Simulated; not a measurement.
Base system: MgTe in the zinc blende structure (space group F-43m, No. 216).

```xyz
2
Lattice="0.0000 3.2547 3.2547 3.2547 0.0000 3.2547 3.2547 3.2547 0.0000" Properties=species:S:1:pos:R:3 pbc="T T T"
Mg     0.0000     0.0000     0.0000
Te     1.6273     1.6273     1.6273
```

Cartesian axes are those of the cell as printed.

All numbers come from DFT with PBE, PAW potentials and a 420 eV plane-wave cutoff, no spin-orbit coupling.

For the base:

- Valence-band top at Γ: 0.00, 0.00, 0.00 eV
- Valley order: Γ 2.33 eV; X along ⟨100⟩ 2.88 eV; L along ⟨111⟩ 3.17 eV
- Shortest interatomic distance: 281.9 pm

One thing is altered: biaxial strain −3.00 %, plane normal [001], relaxed out of plane (Cartesian); in-plane vectors clamped, the third vector and the atoms free.

What happens to the valence-band top at Γ?

The valence-band top at Γ (three highest levels, from the VBM) goes from 0.00, 0.00, 0.00 eV to 0.00, 0.00, -0.21 eV.

Estimate the effect on the valley order.

The valley order (the lowest conduction-band minima on the path, energy above the VBM, named in the base's zone) changes from Γ 2.33 eV; X along ⟨100⟩ 2.88 eV; L along ⟨111⟩ 3.17 eV to Γ 2.34 eV; X along [010] 2.72 eV; X along [001] 2.91 eV; L along [111] 3.10 eV.

What does the calculation give for the ratio −ε⊥/ε∥ after the change?

The ratio −ε⊥/ε∥ amounts to 1.25.

Predict the new shortest interatomic distance.

The shortest interatomic distance decreases by 2.0 pm, from 281.9 pm to 279.9 pm.

Spin-orbit coupling, missing from the scalar runs, can matter with Te. The levels and masses belong to the bands next to the band gap. Whether these cells are dynamically stable was not tested.
